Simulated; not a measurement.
```yaml
crystal:
  lattice:
    - [4.23930, 0.00000, 0.00000]
    - [0.00000, 5.99490, 0.00000]
    - [0.00000, 0.00000, 30.64930]
  atoms:
    - { symbol: Al, position: [0.00000, 0.97618, 0.00073] }
    - { symbol: Sb, position: [0.50000, 0.23435, 0.99978] }
    - { symbol: Al, position: [0.50000, 0.45958, 0.07432] }
    - { symbol: Sb, position: [0.00000, 0.72212, 0.07285] }
    - { symbol: Al, position: [0.00000, 0.96151, 0.14693] }
    - { symbol: Sb, position: [0.50000, 0.22242, 0.14781] }
    - { symbol: Al, position: [0.50000, 0.46253, 0.22105] }
    - { symbol: Sb, position: [0.00000, 0.72344, 0.22105] }
    - { symbol: Al, position: [0.00000, 0.96151, 0.29517] }
    - { symbol: Sb, position: [0.50000, 0.22242, 0.29428] }
    - { symbol: Al, position: [0.50000, 0.45958, 0.36777] }
    - { symbol: Sb, position: [0.00000, 0.72212, 0.36925] }
    - { symbol: Al, position: [0.00000, 0.97618, 0.44136] }
    - { symbol: Sb, position: [0.50000, 0.23435, 0.44232] }
    - { symbol: Mg, position: [0.50000, 0.52130, 0.51350] }
    - { symbol: Se, position: [0.00000, 0.77426, 0.51287] }
    - { symbol: Mg, position: [0.00000, 0.03360, 0.58203] }
    - { symbol: Se, position: [0.50000, 0.28052, 0.58380] }
    - { symbol: Mg, position: [0.50000, 0.53253, 0.65232] }
    - { symbol: Se, position: [0.00000, 0.78247, 0.65142] }
    - { symbol: Mg, position: [0.00000, 0.03120, 0.72105] }
    - { symbol: Se, position: [0.50000, 0.28114, 0.72105] }
    - { symbol: Mg, position: [0.50000, 0.53253, 0.78978] }
    - { symbol: Se, position: [0.00000, 0.78247, 0.79068] }
    - { symbol: Mg, position: [0.00000, 0.03360, 0.86006] }
    - { symbol: Se, position: [0.50000, 0.28052, 0.85829] }
    - { symbol: Mg, position: [0.50000, 0.52130, 0.92859] }
    - { symbol: Se, position: [0.00000, 0.77426, 0.92922] }
```

Computed with PBE (plane waves to 420 eV, PAW). Spin–orbit coupling is left out; with elements this heavy it can move edges by tenths of an eV. Its k-point mesh 6×4×1, Fermi–Dirac width 0.01 eV.

Task: This cell holds two materials in layers. Name them, and give its gap and band alignment.

Result: A (110) superlattice of 7 layers of AlSb and 7 of MgSe (both in the zinc blende type), in-plane lattice that of MgSe; the cell holds Al7Sb7Mg7Se7 (MgSe held in this type, which need not be the stable form). Offsets are the edge of MgSe less that of AlSb.
| Property | Value |
|---|---|
| strain of bulk AlSb held on this lattice, in plane and along the normal | -3.69 %, then +2.61 % |
| PBE gap of the superlattice over the mesh and listed points off it | 0.63 eV |
| valence offset, MgSe less AlSb (PBE) | -2.23 eV |
